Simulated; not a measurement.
**Quick settings and what they miss: Nb₃Au (P1, 8 atoms in the cell)**

Self-consistent single point.

```yaml
crystal:
  lattice:
    - [5.24101, 0.00000, 0.00000]
    - [0.00000, 5.24101, 0.00000]
    - [0.00000, 0.00000, 5.24101]
  atoms:
    - { symbol: Nb, position: [0.50521, 0.25169, 0.00035] }
    - { symbol: Nb, position: [0.49497, 0.75145, 0.99884] }
    - { symbol: Nb, position: [0.24816, 0.00754, 0.49488] }
    - { symbol: Nb, position: [0.75299, 0.99933, 0.50115] }
    - { symbol: Nb, position: [0.99829, 0.50064, 0.24853] }
    - { symbol: Nb, position: [0.00332, 0.49804, 0.75132] }
    - { symbol: Au, position: [0.50030, 0.49020, 0.50312] }
    - { symbol: Au, position: [0.99678, 0.00111, 0.00181] }
```

Computed with LDA (PW92), harder PAW files (source: dft) made with PBE (plane waves).

Base settings: basis.ecutwfc = 710 eV; kpoints.mp_grid.grid = 4 4 4; hamiltonian.xc = lda; hamiltonian.pseudopotentials = {kind: paw, source: dft}; scf.occupations.method = cold; scf.occupations.width = 0.05 eV.

Tight run (finer mesh or higher cutoff; not a proven limit): basis.ecutwfc: 710 eV → 990 eV; kpoints.mp_grid.grid: 4 4 4 → 6 6 6; scf.convergence.dr2_threshold: default (1e-07 eV) → 1e-09 eV. It gave Fermi level (on the code's own zero) 18.45 eV; pressure -10.85 GPa; largest force (vector length) 0.514 eV/Å.

Quick runs, as changes from the base:
- A: the base itself
- B: basis.ecutwfc: 710 eV → 425 eV; kpoints.mp_grid.grid: 4 4 4 → 1 1 1
- C: basis.ecutwfc: 710 eV → 565 eV; kpoints.mp_grid.grid: 4 4 4 → 6 6 6; hamiltonian.xc: lda → pbesol [PBEsol]
- D: basis.ecutwfc: 710 eV → 495 eV; kpoints.mp_grid.shift: default → 0.5 0.5 0.5
- E: basis.ecutwfc: 710 eV → 425 eV; kpoints.mp_grid.grid: 4 4 4 → 3 3 3; scf.occupations.method: cold → methfessel_paxton; scf.occupations.width: 0.05 eV → 0.136 eV

Energies are extrapolated to zero smearing width, which holds to low order in the width alone.

Dashes: time of B, E, under 30 s; energy of C, another energy zero.

† marks runs with another functional, U, potentials or spin treatment: their distance from the tight run is not a convergence error alone.

The count of work is k-points × plane waves × bands × iterations; it is no time. Core times come from one kind of shared machine and are given to one figure; runs under 30 s give none.

Pressures in the table are the program's without its Pulay estimate, at a fixed set of plane waves; the tight run's value above holds the estimate.

The starting cell comes from a database of computed structures (which also holds hypothetical and non-ambient phases and stackings), without a prior relaxation at this level. Its atoms were displaced at random from the sites of space group no. 223. Spin polarisation is off. In the base run, with a pressure of about -12 GPa the cell is away from its equilibrium volume at this level.

| run | energy less tight (meV/atom) | pressure less tight (GPa) | largest miss in a force vector (eV/Å) | count of work / tight | core time / tight (rough) |
|---|---|---|---|---|---|
| A | -11.2 | -0.68 | 0.129 | 0.16 | 0.1 |
| B | -893.8 | -22.97 | 0.752 | 0.0028 | – |
| C† | – | 3.54 | 0.036 | 0.36 | 0.3 |
| D | 41.0 | -1.61 | 0.071 | 0.087 | 0.09 |
| E | 199.5 | -10.91 | 0.060 | 0.030 | – |

Among the runs at the tight run's level, the energy misses run from 11.2 to 893.8 meV/atom.

Left out of this page: 1 run of the series outside the window shown, repeating another row's setting, or not comparable.

Keys are those of the program.
